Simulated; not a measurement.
# (Pb,Sn)Se: Pb3Sn5Se8

A 16-atom cell of (Pb,Sn)Se started in the rock salt structure, site fractions Pb 0.375, Sn 0.625, short-range order -0.07 among the nearest mixed sites of the first mixed sublattice (0 is random, a negative value favours unlike neighbours), space group P1 at the end.

The mixing enthalpy is taken against the end members in the rock salt type (which need not be the stable form of SnSe), relaxed in the same cell and mesh, with SnSe held in the symmetric form, which may not be a minimum.

Methods: PBE (plane waves to 420 eV, PAW); PBE with spin-orbit coupling (plane waves to 420 eV, PAW). Geometries and values that name no level are of the first. Values not marked SOC have no spin–orbit coupling. Its k-point mesh 4×4×4, Fermi–Dirac width 0.01 eV.

- volume per atom = 28.63 Å³
- Se–Sn bonds (within 1.22 times the sum of covalent radii) = 3.039 Å on average, from 3.011 to 3.086 (30)
- Pb–Se bonds (within 1.22 times the sum of covalent radii) = 3.093 Å on average, from 3.081 to 3.106 (18)
- mixing enthalpy per site of the mixed sublattice = 10 meV
- departure of the mean lattice parameter from Vegard's line = under 0.15 %, inside the noise of the relaxations
- PBE gap over the mesh and listed points off it = 0.05 eV
- PBE+SOC gap over the mesh and listed points off it = 0.12 eV

```xyz
16
Lattice="-0.0006 6.1170 6.1163 6.1171 -0.0008 6.1165 6.1187 6.1188 -0.0024" Properties=species:S:1:pos:R:3 pbc="T T T"
Sn    -0.0120    -0.0126    -0.0028
Sn     3.0438     3.0395     0.0010
Sn     3.0584     0.0064     3.0564
Pb     6.1232     3.0685     3.0603
Sn    -0.0038     3.0536     3.0495
Pb     3.0539     6.1105     3.0497
Sn     3.0480     3.0502     6.1211
Pb     6.1107     6.1197     6.1204
Se     3.0201     3.0175     3.0489
Se     6.1517     6.1491     3.0148
Se     6.1260     3.0242     6.1494
Se     9.2104     6.1236     6.0806
Se     3.0235     6.1223     6.1465
Se     6.1264     9.2067     6.0816
Se     6.0832     6.0813     9.2009
Se     9.2055     9.2038     9.1644
```
